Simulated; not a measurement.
**Polytypes of GaP**

Each stacking of close-packed layers was relaxed in full (another structure type may lie lower); h and c name layers with hexagonal and cubic neighbours, and n counts the layers along c. The k-point meshes leave errors of the order of half a meV per atom in these differences.

Values marked by level come from PBE (plane waves to 420 eV, PAW); HSE06 (plane waves to 420 eV, PAW). Geometries and values that name no level are of the first. Scalar-relativistic, without spin–orbit coupling; PBE gaps are too small against experiment. HSE06 ran on meshes of its own (6×6×6); its edges and gaps are taken over the mesh and over extra points off it, mostly where PBE has its edges.

```tsv
polytype (h, c layers)	hexagonality (%)	space group	a (Å)	c/(n a)	E − E(3C), PBE (meV/atom)	PBE gap (eV)	HSE06 gap (eV)
3C (c)	0	F-43m	3.893	0.8165	0.0	1.58	2.35
10H (hccchchhcc)	40	P3m1	3.888	?	?	–	–
8H (hcchchhc)	50	P3m1	3.887	0.8201	+4.3	–	–
12R (hcch)	50	R3m	3.887	0.8202	+4.4	1.41	–
9R (hch)	67	R3m	3.885	0.8215	+5.9	1.38	–
8H (hchhhhhc)	75	P3m1	3.884	0.8220	+6.8	–	–
```

Task: Some entries are withheld; supply them.

Result: 
- 10H (hccchchhcc), E − E(3C), PBE (meV/atom): +3.4
- 10H (hccchchhcc), c/(n a): 0.8194
